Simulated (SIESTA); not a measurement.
# Input and output of a self-consistent single point for Y (P1, 4 atoms in the cell) (SIESTA)

Level of theory: GGA PBE, numerical atomic orbitals DZP, PseudoDojo PBE standard norm-conserving potentials (rewritten from UPF to PSML) (SIESTA).

Input as run:

```
# files in the folder: Y.psml (PseudoDojo PBE standard)
SystemName  Y
SystemLabel siesta

NumberOfAtoms                4
NumberOfSpecies              1
%block ChemicalSpeciesLabel
  1 39 Y
%endblock ChemicalSpeciesLabel
LatticeConstant              1.0 Bohr
%block LatticeVectors
     6.843117816    0.000000000    0.000000000
    -3.421558908    5.926313408    0.000000000
     0.000000000    0.000000000   22.017775444
%endblock LatticeVectors
AtomicCoordinatesFormat      Bohr
%block AtomicCoordinatesAndAtomicSpecies
     0.065536539   -0.084248471    0.152186864  1
     0.077943112    0.060649891   11.034758608  1
     0.027215080    3.855422450    5.203747102  1
     3.250867599    2.094483611   16.635970593  1
%endblock AtomicCoordinatesAndAtomicSpecies

XC.functional                GGA
XC.authors                   PBE
PAO.BasisSize                DZP
PAO.EnergyShift              0.005 Ry
MeshCutoff                   350 Ry
%block kgrid.MonkhorstPack
    6   0   0  0.0
    0   6   0  0.0
    0   0   2  0.0
%endblock kgrid.MonkhorstPack
OccupationFunction           FD
ElectronicTemperature        100.0 meV

MaxSCFIterations             150
SCF.Mixer.Method             Broyden
SCF.Mixer.Weight             0.1
SCF.Mixer.History            8
SCF.DM.Tolerance             1.0E-04
Diag.ParallelOverK           true
WriteForces                  true
```

Output (repeated stretches shortened):

```
reinit: Reading from file input.fdf

reinit: System Name: Y
reinit: System Label: siesta

coor:   Atomic-coordinates input format  =     Cartesian coordinates
coor:                                            (in Bohr units)

siesta: Atomic coordinates (Bohr) and species
siesta:      0.06554  -0.08425   0.15219  1        1
siesta:      0.07794   0.06065  11.03476  1        2
siesta:      0.02722   3.85542   5.20375  1        3
siesta:      3.25087   2.09448  16.63597  1        4

siesta: System type = bulk

initatomlists: Number of atoms, orbitals, and projectors:      4    76    72

siesta: ******************** Simulation parameters ****************************
redata: Spin configuration                          = none
redata: Time-Reversal Symmetry                      = T
redata: Number of Atomic Species                    =        1
redata: Mesh Cutoff                                 =   350.0000 Ry
redata: Net charge of the system                    =     0.0000 |e|
redata: Min. number of SCF Iter                     =        0
redata: Max. number of SCF Iter                     =      150
redata: SCF convergence failure will abort job
redata: SCF mix quantity                            = Hamiltonian
redata: Mix DM or H after convergence               =   F
redata: Recompute H after scf cycle                 =   F
redata: Mix DM in first SCF step                    =   T
redata: No kicks to SCF
redata: DM Mixing Weight for Kicks                  =     0.5000
redata: Require Harris convergence for SCF          =   F
redata: Harris energy tolerance for SCF             =     0.000100 eV
redata: Require DM convergence for SCF              =   T
redata: DM tolerance for SCF                        =     0.000100
redata: Require EDM convergence for SCF             =   F
redata: EDM tolerance for SCF                       =     0.001000 eV
redata: Require H convergence for SCF               =   T
redata: Hamiltonian tolerance for SCF               =     0.001000 eV
redata: Require (free) Energy convergence for SCF   =   F
redata: (free) Energy tolerance for SCF             =     0.000100 eV
redata: Using DFT-D3 dispersion                     =   F
redata: Using Saved Data (generic)                  =   F
redata: Method of Calculation                       = Diagonalization
redata: Electronic Temperature                      =  1160.4518 K
redata: Number of TDED substeps                     =        3
redata: Dynamics option                             = Single-point calculation
redata: Save all siesta data in one NC              =   F
redata: ***********************************************************************

%block SCF.Mixers
  Broyden
%endblock SCF.Mixers

%block SCF.Mixer.Broyden
  # Mixing method
  method broyden

  # Mixing options
  weight 0.1000
  weight.linear 0.1000
  weight.prime 0.1000
  history 8
%endblock SCF.Mixer.Broyden

DM_history_depth set to one: no extrapolation allowed by default for geometry relaxation
Size of DM history Fstack: 1
Total number of electrons:    44.000000
Total ionic charge:    44.000000

* ProcessorY, Blocksize:    1  64

* Orbital distribution balance (max,min):    76    76

k-point displ. along   1 input, could be:     0.00    0.50
k-point displ. along   2 input, could be:     0.00    0.50
k-point displ. along   3 input, could be:     0.00    0.50
 Kpoints in:           48 . Kpoints trimmed:           46

siesta: k-grid: Number of k-points = 46
siesta: k-points from Monkhorst-Pack grid
siesta: k-cutoff (effective) =    10.864 Ang
siesta: k-point supercell and displacements
siesta: k-grid:     6     0     0      0.000
siesta: k-grid:     0     6     0      0.000
siesta: k-grid:     0     0     2      0.000

diag: Algorithm                                     = D&C
diag: Parallel over k                               =   F
diag: Use parallel 2D distribution                  =   F
diag: Parallel block-size                           = 64
diag: Parallel distribution                         =     1 x     1
diag: Used triangular part                          = Lower
diag: Absolute tolerance                            =  0.100E-15
diag: Orthogonalization factor                      =  0.100E-05
diag: Memory factor                                 =  1.0000

superc: Internal auxiliary supercell:     7 x     7 x     3  =     147
superc: Number of atoms, orbitals, and projectors:    588  11172  10584

                        Single-point calculation

superc: Internal auxiliary supercell:     7 x     7 x     3  =     147
superc: Number of atoms, orbitals, and projectors:    588  11172  10584

outcell: Unit cell vectors (Ang):
        3.621222    0.000000    0.000000
       -1.810611    3.136070    0.000000
        0.000000    0.000000   11.651305

outcell: Cell vector modules (Ang)   :    3.621222    3.621222   11.651305
outcell: Cell angles (23,13,12) (deg):     90.0000     90.0000    120.0000
outcell: Cell volume (Ang**3)        :    132.3169
new_DM -- step:     1
Initializing Density Matrix...

Attempting to read DM from file... Failed...
DM filled with atomic data:

InitMesh: MESH = 36 x 36 x 144 = 186624
InitMesh: Mesh cutoff (required, used) =   350.000   364.196 Ry

stepf: Fermi-Dirac step function

        iscf     Eharris(eV)        E_KS(eV)     FreeEng(eV)     dDmax    Ef(eV) dHmax(eV)
   scf:    1    -4415.990748    -4437.287174    -4437.496219  1.711453 -4.872683  7.027754
   scf:    2    -4416.424136    -4433.199657    -4433.412308  0.175040 -4.910353 11.245931
   scf:    3    -4438.969880    -4438.932088    -4439.140696  0.115116 -4.913984  1.942423
   scf:    4    -4438.988025    -4438.980796    -4439.190076  0.016027 -4.935542  1.763488
   scf:    5    -4439.202919    -4439.133158    -4439.344212  0.080314 -5.064254  0.576965
   scf:    6    -4439.163531    -4439.153403    -4439.364312  0.008089 -5.077910  0.186811
   [... 3 lines left out ...]
   scf:   10    -4439.159762    -4439.159751    -4439.370688  0.000660 -5.097062  0.002210
   scf:   11    -4439.159736    -4439.159743    -4439.370690  0.000092 -5.097160  0.001761
   scf:   12    -4439.159733    -4439.159738    -4439.370691  0.000060 -5.097230  0.001366
   scf:   13    -4439.159728    -4439.159733    -4439.370692  0.000056 -5.097301  0.001011
   scf:   14    -4439.159724    -4439.159728    -4439.370692  0.000051 -5.097366  0.000707

SCF Convergence by DM+H criterion
max |DM_out - DM_in|         :     0.0000510656
max |H_out - H_in|      (eV) :     0.0007071062
SCF cycle converged after 14 iterations

Using DM_out to compute the final energy and forces

siesta: E_KS(eV) =            -4439.1597

siesta: E_KS - E_eggbox =     -4439.1597

siesta: Atomic forces (eV/Ang):
     1   -0.065296    0.042402   -0.535299
     2   -0.079553   -0.018249   -0.105255
     3    0.022345    0.039844    0.774300
     4    0.122869   -0.064558   -0.133218
   Tot    0.000365   -0.000561    0.000528
   Max    0.774300
   Res    0.281215    sqrt( Sum f_i^2 / 3N )
   Max    0.774300    constrained

Stress tensor Voigt[x,y,z,yz,xz,xy] (kbar):        7.76        4.72        2.54       -0.13       -0.76       -1.48
(Free)E + p*V (eV/cell)    -4439.7844
Target enthalpy (eV/cell)    -4439.3707

siesta: Program's energy decomposition (eV):
siesta: Ebs     =     -1126.408416
siesta: Eions   =      6883.921557
siesta: Ena     =      1553.950212
siesta: Ekin    =      1250.938616
siesta: Enl     =       460.230451
siesta: Eso     =         0.000000
siesta: Edftu   =         0.000000
siesta: DEna    =        42.346928
siesta: DUscf   =         0.600167
siesta: DUext   =         0.000000
siesta: Ex      =      -796.065771
siesta: Ec      =       -67.238775
siesta: Exc     =      -863.304546
siesta: Eharris =     -4439.159724
siesta: Etot    =     -4439.159728
siesta: FreeEng =     -4439.370692

siesta: Atomic forces (eV/Ang):
siesta:      1   -0.065296    0.042402   -0.535299
siesta:      2   -0.079553   -0.018249   -0.105255
siesta:      3    0.022345    0.039844    0.774300
siesta:      4    0.122869   -0.064558   -0.133218
siesta: ----------------------------------------
siesta:    Tot    0.000365   -0.000561    0.000528

siesta: Stress tensor (static) (eV/Ang**3):
siesta:     0.004846   -0.000925   -0.000477
siesta:    -0.000925    0.002948   -0.000078
siesta:    -0.000477   -0.000078    0.001585

siesta: Cell volume =        132.316946 Ang**3

siesta: Pressure (static):
siesta:                Solid            Molecule  Units
siesta:          -0.00003405         -0.00004813  Ry/Bohr**3
siesta:          -0.00312652         -0.00441905  eV/Ang**3
siesta:          -5.00924121         -7.08010296  kBar
```

The run converged in 14 iterations.

The starting cell was generated: these elements placed on a structure prototype, without a prior relaxation; it need not be a known phase or ordering of this composition. Its atoms were displaced at random from the sites of space group no. 194. Values carry the incompleteness of an atom-centred basis.

Cost on one core of a shared machine: roughly 40 s.
